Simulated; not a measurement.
Take KNbO₃ (space group P4mm, No. 99; a = 3.9695 Å, c = 4.0668 Å) as the base.

Modification: a hydrostatic pressure of 7.5 GPa.

Levels (PAW): PBEsol (420 eV, no spin-orbit coupling); r2SCAN (500 eV, no SOC); HSE06 (420 eV, without spin-orbit coupling).

At the geometry relaxed with PBEsol, these levels gave the following band gaps, in shuffled order: (a) 1.62 eV, (b) 2.97 eV, (c) 2.07 eV.

### Question
Match each gap to its level.

### Answer
(a) PBEsol; (b) HSE06; (c) r2SCAN.

Single points use the geometry relaxed with PBEsol. HSE06 was sampled on its mesh, a few special points and the semilocal edge points, so its gap is an upper bound. Load acts through the strain it causes; cell and atoms are relaxed under it. Whether these cells are dynamically stable was not tested. Competing high-pressure phases were not computed. This is not the structure that KNbO3 has at room temperature and ambient pressure.
